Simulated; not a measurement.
The reference is Zr in the hcp (Mg type) structure (space group P6_3/mmc, No. 194; a = 3.2304 Å, c = 5.1788 Å; relaxed with 0.1 eV smearing). Axes: x lies along a and z along c of the hexagonal cell.

Computed with PBE, no spin-orbit coupling.

Base values:

```
Property                        Result
-----------------------------  -------
Shortest interatomic distance  3.191 Å
Band gap                          zero
```

One thing is altered: the cell is stretched by 1.00 % along x with no lateral relaxation, atoms relaxed at fixed cell.

### Question
Estimate the effect on the energy relative to the base.

### Answer
The energy goes up by 1.0 meV/atom.

### Question
How does this affect the stress?

### Answer
The stress (xx, yy, zz, yz, xz, xy; compression positive) comes out as (-1.3, -0.7, -0.7, 0.0, 0.0, 0.0) GPa.

### Question
What happens to the shortest interatomic distance?

### Answer
The shortest interatomic distance goes up by 0.003 Å, from 3.191 Å to 3.194 Å.

### Question
How does this affect the band gap?

### Answer
The band gap stays zero.

The cells carry an imposed strain or load. No phonon test of stability was made. The final runs are not spin-polarised.
